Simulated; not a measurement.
Checking a run of the unnamed code on CrF2 (P2_1/c, 6 atoms in the cell). The aim is a self-consistent single point with DFT, PBEsol+U, plane waves, PAW files made with PBE.

Input:

Unnamed-code input:
```yaml
# CrF2
crystal:
  lattice:
    - [3.556440, 0.000000, 0.000000]
    - [0.000000, 4.664110, 0.000000]
    - [-2.941346, 0.000000, 4.694911]
  atoms:
    - { symbol: Cr, position: [0.000000, 0.500000, 0.500000], spin: 3.0 }
    - { symbol: Cr, position: [0.000000, 0.000000, 0.000000], spin: 3.0 }
    - { symbol: F, position: [0.250110, 0.199410, 0.797410] }
    - { symbol: F, position: [0.749890, 0.800590, 0.202590] }
    - { symbol: F, position: [0.749890, 0.699410, 0.702590] }
    - { symbol: F, position: [0.250110, 0.300590, 0.297410] }
basis:
  ecutwfc: 420.0
kpoints:
  mp_grid:
    grid: [9, 6, 6]
    shift: [0.5, 0.5, 0.5]
hamiltonian:
  xc: pbesol
  pseudopotentials:
    paw: { folder: ./paw }
    kind: paw
  hubbard:
    sites:
      - { species: Cr, l: d, u_eff: 3.7 }
    projectors: ortho-atomic
magnetization:
  spin_polarized: true
scf:
  occupations:
    method: cold
    width: 0.1
  convergence:
    dr2_threshold: 1.0e-02 eV
output:
  forces: true
  eigenvalues: true
  stress: true
```

Output (repeated stretches shortened):

```
WARN scf.convergence.dr2_threshold = 1e-2 eV is looser than this run's default, which is 1e-7 eV or tighter …
   [... lines left out ...]
Bands: 38, of which v1, the nominal top of the filled ones, is band 28 counted from 1 (27 counted from 0)
Symmetry: 4 space group operations
Space group: P21/c (ITA 14), of the structure as read, at distance tolerance 4.3e-5 Å
Magnetic group: BNS 14.75 (UNI 82), of the structure as read, at distance tolerance 4.3e-5 Å
k-points: 81 of 324
PAW frozen core: Cr, regenerated for the run's functional, and the local potential with it
PAW frozen core: F, regenerated for the run's functional, and the local potential with it
Initial density: superposition of atomic densities (chi_scale 0.1, normalization cell, long waves kept (reshape's long-wave potential 0.01 eV rms))
Starting moments: Σ|m| = 6 μB on 2 of 6 sites
Initial wavefunctions: pseudopotential atomic-orbital guess
Eigensolver: davidson
Functional: x = pbesol(κ = 0.804, μ = 0.12345679012345678), c = pbesol(β = 0.046)
SCF iter   1: F=—  HF=-9903.940686 eV  |F-HF|=—  |Δ(HF+E_count)|=         —  Δρ=1.97e-1 (↑1.97e-1 ↓8.23e-2)  dr2=3.99e1  dr2_m=5.94e0  M=8.000 μB ∫|m|=8.436 μB  β_m=1.00  ethr=3.10e-3  ⟨swp⟩=5.5  Hψ=21454  notcnv=0
all-band conjugate gradients solve this SCF's bands
preconditioner: auto → Kerker (q_TF=auto, 2.582 Å⁻¹)
   [... lines left out ...]
Mixer restart at iter 15: flushing history
iteration 15: the input's own smearing fills from here on; a Gaussian of 0.1 eV has filled iterations ahead of it
SCF iter  16: F=-9899.615820 eV  HF=-9899.615820 eV  |F-HF|=1.62e-7  |Δ(HF+E_count)|=   3.46e-7  S|Δr|=    0.00e0  Δρ=1.09e-5 (↑1.09e-5 ↓4.36e-6)  dr2=1.21e-7  dr2_m=1.92e-8  M=8.000 μB ∫|m|=8.117 μB  ethr=5.22e-10  ⟨swp⟩=5.6  Hψ=19571  notcnv=0
SCF 1 converged in 16 iterations: F = -9899.615820 eV  dr2 = 1.21e-7
Stability not checked (fill_not_monotonic)
Magnetization: 8.0000 μB (32.0000 up, 24.0000 down)
Absolute magnetization: 8.1255 μB (∫|ρ↑−ρ↓|, with the PAW one-centre terms)
Spin contamination: 0.0195 ħ² per cell (⟨S²⟩ above its minimum at these occupations)
Per-site moments (μB) at R_I (Å): [(3.081055409026343, 0.8162362270403876), (3.081055409026339, 0.8162362270403876), (0.012043832580601549, 0.8162362270403876), (0.012043832580601686, 0.8162362270403876), (0.012043832580601575, 0.8162362270403876), [...]
   [... lines left out ...]
Free energy (F): -9899.615820 eV
Fermi energy:    7.806434 eV
   [... lines left out ...]
--- Stress (GPa, compression-positive) ---
        1.301666       0.000000      -0.320233
        0.000000       1.701605       0.000000
       -0.320154       0.000000       1.611433
  P = ⅓ Tr σ = 1.5382 GPa (15.382 kbar)
  The stress holds the Pulay correction. Without it, at fixed plane waves, as pw.x and ABINIT print it: P = 1.1390 GPa
Occupation matrices written to occupation_matrices
```

Question: Is this run sound? If not, what is wrong?

Answer: The results can be used. The input holds a convergence threshold that is too loose, which can do harm: a loop that stops early leaves an energy error of second order in the density error, but errors of first order in forces and stress. Here it did none. The run converged in 16 iterations, and against the sound input the free energy stays essentially unchanged (within 1 meV/atom), the pressure stays at 1.54 GPa, the largest force stays at 0.075 eV/Å, the gap on the mesh stays at 2.562 eV and the size of the net moment stays at 1.33 μB/atom.

An input that runs soundly differs in these lines (not the only fix; some lines may just follow from the change or write a value another way):
```diff
-  convergence:
-    dr2_threshold: 1.0e-02 eV
```

With that input, the run converged in 18 iterations: free energy E − TS (on the zero of these files) -9899.6158 eV; top of the valence band (on the code's own zero) 6.46 eV; gap on the k-point mesh 2.56 eV; pressure 1.54 GPa; largest force (vector length) 0.075 eV/Å (DFT, PBEsol+U, plane waves, PAW files made with PBE).

On the sound input: the starting cell comes from a database of computed structures (which also holds hypothetical and non-ambient phases and stackings), without a prior relaxation at this level. The magnetic order is ferromagnetic, as typed at the start, whereas real CrF2 is antiferromagnetic at low temperature; other orders were not searched systematically. With U or open f shells several self-consistent states can exist. The unnamed code's pressure includes its estimate of the finite-basis (Pulay) stress. The shifted mesh does not hold Γ, so a gap read on it misses any band edge there.

These are the values that this program gave, and no reference: magnets with a U can end in a higher state.
